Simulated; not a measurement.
Starting structure for a constructed model of the (110) surface of bcc Mo, a layer of Mn in place of the third plane (bottom of the slab: a bare face, its two planes held).

```xyz
6
Lattice="2.7373 0.0000 0.0000 -0.9124 2.5808 0.0000 0.0000 0.0000 27.0000" Properties=species:S:1:pos:R:3 pbc="T T T"
Mo     0.9124     1.2904     8.0024
Mo     0.0000     0.0000    10.2374
Mo     0.9124     1.2904    12.4725
Mn     0.0000     0.0000    14.6175
Mo     0.9124     1.2904    16.7626
Mo     0.0000     0.0000    18.9976
```

Method: PBE (plane waves to 420 eV, PAW).

Slab: 6 atoms, 11.0 Å thick at the start with caps and adatoms (thin: gaps and levels are the slab's own); k 14x14x1, smearing 0.1 eV, dipole-corrected; 2 atoms held, the rest relaxed; symmetry of the start imposed; spin-polarised (Mn moments parallel within the layer, about 2 μB each), no spin-orbit, no U. Held atoms (counted from 1): 1, 2.

### Question
Which atoms move most when this structure relaxes, how far, and what energy is gained?

### Answer
the energy falls by 0.12 eV. In PBE it is, or lies within 0.01 eV a 1x1 cell of, the lowest of the 2 structures of its composition computed so far; larger cells were not tried. Moves over a fifth of the largest (Å, atoms counted from 1):

```
atom    Δx    Δy     Δz
----  ----  ----  -----
Mo6   0.00  0.00  -0.34
Mo5   0.00  0.00  -0.24
Mn4   0.00  0.00  -0.13
```

Path of the relaxation:

```csv
step,E − E_final (eV),largest force component (eV/Å)
1,0.118,0.710
2,0.045,0.527
3,0.003,0.186
4,0.000,0.031
5,0.000,0.005
```
